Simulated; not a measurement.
A periodic model of amorphous B76N76H2 on monolayer 1H MoS2 (0001): The first 48 atoms are the crystal; the cell repeats, so the film has two interfaces. The lateral cell is the crystal's; the film's thickness and make-up were set by hand, and it can trade atoms with the crystal's faces.

The film was packed at random, melted and quenched on the CHGNet potential while the crystal's atoms were held, annealed with the faces free, and all was then relaxed with DFT. N atoms were pushed apart under 1.9 Å during the dynamics, to hinder bonds among them. The hot cell started wider than the set density and was brought back towards it in steps. It is the lowest in DFT energy of 8 quenches. It is a model cell: composition and starting density were chosen by hand. No dispersion term was used.

```
Mo8B38HN38S16
1.0
   12.73861     0.00000     0.00000
    0.00000    11.03196     0.00000
    0.00000     0.00000    18.51731
Mo S B N H
16 32 76 76 2
Direct
  0.01701   0.15855   0.10029
  0.14006   0.40947   0.10130
  0.01635   0.65867   0.10104
  0.14116   0.90667   0.09984
  0.26621   0.15468   0.10077
  0.39563   0.41026   0.10201
  0.26668   0.65809   0.10217
  0.39068   0.90869   0.10407
  0.51664   0.15887   0.10277
  0.64241   0.40871   0.10254
  0.51715   0.65980   0.10381
  0.64245   0.91044   0.10500
  0.76698   0.15945   0.10214
  0.89109   0.40944   0.10060
  0.76701   0.65959   0.10286
  0.89204   0.90905   0.10193
  0.14154   0.07385   0.01523
  0.01675   0.32632   0.01590
  0.14202   0.57562   0.01673
  0.01569   0.82490   0.01596
  0.39263   0.07337   0.01772
  0.26802   0.32562   0.01826
  0.39336   0.57670   0.01833
  0.26779   0.82422   0.01761
  0.64156   0.07507   0.01880
  0.51826   0.32487   0.01748
  0.64155   0.57642   0.01930
  0.51747   0.82891   0.02204
  0.89087   0.07540   0.01681
  0.76590   0.32554   0.01699
  0.89043   0.57665   0.01691
  0.76553   0.82710   0.01908
  0.14017   0.07091   0.18332
  0.01461   0.32571   0.18413
  0.14056   0.57593   0.18589
  0.01708   0.82497   0.18563
  0.39071   0.07577   0.18736
  0.27099   0.32405   0.18223
  0.39182   0.57624   0.18718
  0.26417   0.82442   0.18682
  0.64245   0.07805   0.18789
  0.51856   0.32554   0.18712
  0.64278   0.57558   0.18760
  0.51652   0.82637   0.18901
  0.89302   0.07624   0.18575
  0.76805   0.32623   0.18643
  0.89236   0.57529   0.18615
  0.76871   0.82600   0.18786
  0.32703   0.10319   0.40126
  0.86043   0.69926   0.43338
  0.25910   0.87427   0.61494
  0.30815   0.15590   0.80821
  0.65501   0.83596   0.63381
  0.36869   0.26073   0.64055
  0.61679   0.02672   0.58357
  0.22934   0.44878   0.36439
  0.81194   0.68119   0.67057
  0.60983   0.30007   0.68339
  0.66890   0.62499   0.59578
  0.07909   0.29226   0.33401
  0.31570   0.55829   0.76389
  0.95974   0.09112   0.39876
  0.12088   0.22260   0.78819
  0.93586   0.74033   0.55847
  0.43309   0.12372   0.61864
  0.95088   0.95317   0.71391
  0.76127   0.93360   0.73085
  0.25747   0.29534   0.28502
  0.77289   0.33945   0.74108
  0.93042   0.34342   0.57880
  0.07649   0.27654   0.67113
  0.83347   0.16951   0.52089
  0.98444   0.41235   0.76373
  0.72358   0.54237   0.47168
  0.14103   0.15672   0.35939
  0.61825   0.95812   0.40348
  0.75216   0.11435   0.40528
  0.05240   0.46712   0.41847
  0.80153   0.49795   0.75926
  0.56820   0.84379   0.49994
  0.32758   0.70500   0.53972
  0.59967   0.43352   0.79221
  0.33663   0.47034   0.68051
  0.81575   0.90995   0.38793
  0.60152   0.64101   0.86089
  0.69873   0.30318   0.46231
  0.24011   0.09989   0.60740
  0.96954   0.62442   0.82433
  0.27356   0.94176   0.84478
  0.79716   0.68177   0.81288
  0.55931   0.39193   0.46140
  0.19402   0.60268   0.45714
  0.09774   0.17688   0.58420
  0.48868   0.67060   0.44593
  0.47723   0.82888   0.86808
  0.06008   0.90215   0.60540
  0.33531   0.72806   0.67587
  0.34175   0.76375   0.80895
  0.34421   0.65589   0.38361
  0.08404   0.97597   0.81568
  0.81762   0.01842   0.60873
  0.89414   0.84914   0.81870
  0.45469   0.60604   0.84999
  0.40935   0.30934   0.37581
  0.54291   0.16162   0.42066
  0.42200   0.88974   0.40353
  0.68688   0.83093   0.83753
  0.48724   0.39417   0.58963
  0.49316   0.57391   0.54518
  0.75807   0.20901   0.62682
  0.09741   0.07261   0.70273
  0.17545   0.81286   0.51258
  0.56519   0.21948   0.55362
  0.85799   0.57392   0.55795
  0.27042   0.88490   0.40905
  0.46548   0.25672   0.75238
  0.98862   0.52852   0.49298
  0.14348   0.03664   0.46831
  0.31312   0.95306   0.72468
  0.47751   0.50399   0.36683
  0.95664   0.97379   0.51178
  0.68325   0.74388   0.41924
  0.58909   0.91750   0.76182
  0.30055   0.32755   0.79933
  0.58739   0.72257   0.46223
  0.57656   0.89290   0.83310
  0.00603   0.51949   0.80668
  0.32838   0.81446   0.73703
  0.92037   0.65153   0.49514
  0.32755   0.60086   0.68984
  0.54905   0.34199   0.74607
  0.28005   0.98503   0.65213
  0.78034   0.21086   0.45623
  0.71386   0.42793   0.78661
  0.71754   0.26117   0.69299
  0.45769   0.62165   0.37123
  0.03013   0.28213   0.59863
  0.78035   0.88877   0.80360
  0.34409   0.78431   0.39360
  0.49860   0.39058   0.38609
  0.50945   0.70634   0.88482
  0.34493   0.97987   0.38788
  0.01828   0.02688   0.45244
  0.42420   0.18507   0.39856
  0.67891   0.42573   0.45023
  0.70415   0.87044   0.39688
  0.97490   0.92357   0.78950
  0.64988   0.91917   0.70224
  0.71490   0.08382   0.60383
  0.92789   0.46299   0.55144
  0.15396   0.08962   0.54492
  0.29373   0.43296   0.75351
  0.31355   0.36091   0.33910
  0.15011   0.16886   0.65944
  0.97683   0.86115   0.55409
  0.63451   0.08681   0.39349
  0.15754   0.85260   0.58599
  0.55651   0.60722   0.60663
  0.83630   0.25823   0.58199
  0.16570   0.92215   0.85631
  0.31433   0.03018   0.78811
  0.08693   0.09695   0.77799
  0.10133   0.53695   0.47246
  0.90135   0.72264   0.84195
  0.18369   0.90203   0.45613
  0.02309   0.18398   0.36045
  0.42122   0.65424   0.50845
  0.69938   0.70497   0.85286
  0.21014   0.12010   0.41269
  0.36548   0.85425   0.86606
  0.33797   0.77891   0.60478
  0.35232   0.63086   0.82242
  0.80322   0.62498   0.74277
  0.49959   0.45085   0.52006
  0.87410   0.04584   0.54245
  0.39225   0.24920   0.81132
  0.06067   0.31623   0.74371
  0.87517   0.40072   0.73944
  0.70871   0.72585   0.64191
  0.73998   0.56485   0.54845
  0.75722   0.64523   0.42135
  0.04130   0.97403   0.66897
  0.11396   0.41166   0.36137
  0.55061   0.52835   0.83551
  0.16670   0.22846   0.29412
  0.51990   0.91968   0.44102
  0.33502   0.17489   0.58606
  0.25721   0.56867   0.39348
  0.22833   0.69717   0.50473
  0.84411   0.96245   0.68070
  0.84220   0.04074   0.38387
  0.52531   0.09955   0.57269
  0.38836   0.39213   0.63171
  0.43221   0.18439   0.68877
  0.58292   0.25281   0.47581
  0.60894   0.89092   0.56866
  0.57218   0.31022   0.60926
  0.21927   0.24194   0.82259
  0.89341   0.67099   0.61794
  0.88979   0.81249   0.39866
  0.52513   0.67482   0.63730
  0.96608   0.83860   0.40500
```

Calculation: PBE, scalar-relativistic without spin-orbit coupling (plane waves to 420 eV, PAW). Sampling: a 2×2×1 Γ-centred mesh; Fermi-Dirac width 0.05 eV; no spin polarisation. On the 2D mesh stress components reach 1.3 GPa and force components 0.10 eV/Å. The crystal spans z = 0.3 to 3.5 Å (c = 18.5 Å).

The simulated quench (nominally 1300 K/ps over its main leg) is rapid and tends to freeze in more defects than a deposited or slowly cooled glass has. Values belong to this one cell and scatter from quench to quench.

log10 of the states by slice (weights in the atoms' Voronoi cells, binned by the atoms' height, so slices without atoms are blank; states per eV and 1 Å slice, plus 0.01; Gaussian width 0.15 eV), x = z in Å, y = E - EF in eV:

```
|7807046765566566600|
|7807045755565566500|
|7807045755566555400|
|8908044655565444400|
|8908045554554334400|
|8908044442333354400|
|8908044421233565400|
|8908043311122354400|
|6807043422210122200|
|4705044545531021100|
|2302013544532132400|
|2201001222333354600|
|2201024444665454600|
|2202035566776565600|
|4503035666776676600|
|6705045666677677600|
|6806055776777677600|
|7807055776777677600|
|8908045776777677600|
|8808046876776677600|
|8708046876776577600|
|8708046776676677500|
|8808046776676677600|
|9809046776777677500|
|8808046776777677600|
|8808056776777677600|
|8808056776777677600|
|8808046776677677600|
|9909056776677677600|
|8808046876777677700|
|8808046876777677600|
|8808046876777677600|
|8708046877777677600|
|7707056877777677600|
```
Scale: ten equal steps from -2.000 (start of '0') to 1.660 (end of '9'), in the order '0123456789'; x runs from 0.487 to 18.0, y from -6.00 (bottom) to 2.25 (top).

The cell's highest filled and lowest empty level lie 0.2 eV apart, inside the crystal's spacing of 1.8 eV, so interface or film states lie in it; no band offsets are read from this model.
